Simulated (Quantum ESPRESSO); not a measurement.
Band structure of Zr3N4 (I-43d, 14 atoms in the cell).

```
Zr3N4
1.0
    3.46143     3.46143     3.46143
   -3.46143     3.46143     3.46143
   -3.46143    -3.46143     3.46143
Zr N
6 8
Direct
  0.75000   0.12500   0.62500
  0.25000   0.37500   0.87500
  0.87500   0.87500   0.25000
  0.62500   0.62500   0.75000
  0.37500   0.75000   0.12500
  0.12500   0.25000   0.37500
  0.00000   0.63032   0.00000
  0.86968   0.50000   0.50000
  0.50000   0.00000   0.86968
  0.63032   0.36968   0.13032
  0.36968   0.50000   0.50000
  0.00000   0.13032   0.00000
  0.13032   0.86968   0.63032
  0.50000   0.00000   0.36968
```

Computed with PBEsol, PseudoDojo standard norm-conserving (PBESOL) pseudopotentials (plane waves; Quantum ESPRESSO).

Settings: ecutwfc = 85 Ry; occupations = fixed; potentials = {Zr: Zr.upf, N: N.upf}; K_POINTS = automatic 4 4 4 0 0 0; nbnd = 68; conv_thr = 1e-09 Ry.

The starting cell comes from a database of computed structures (which also holds hypothetical and non-ambient phases and stackings), without a prior relaxation at this level. Its lattice was rescaled by a random factor within 2.5 % of one.

Q: Predict the gap along the standard path and the places of the band edges.

A: The gap along the path is 0.66 eV, direct at Γ to within 0.01 eV.

Levels in eV from the top of the valence band on the SCF mesh, bands 53 to 60:
```
point     53     54     55     56    57    58    59    60
-----  -----  -----  -----  -----  ----  ----  ----  ----
Γ      -1.24   0.00   0.00   0.00  0.66  0.66  1.28  1.28
H      -0.54  -0.54  -0.54  -0.54  3.04  3.04  3.04  3.04
N      -1.49  -1.49  -0.84  -0.84  2.00  2.00  2.08  2.08
P      -1.63  -1.63  -1.30  -1.30  2.12  2.12  2.54  2.54
```
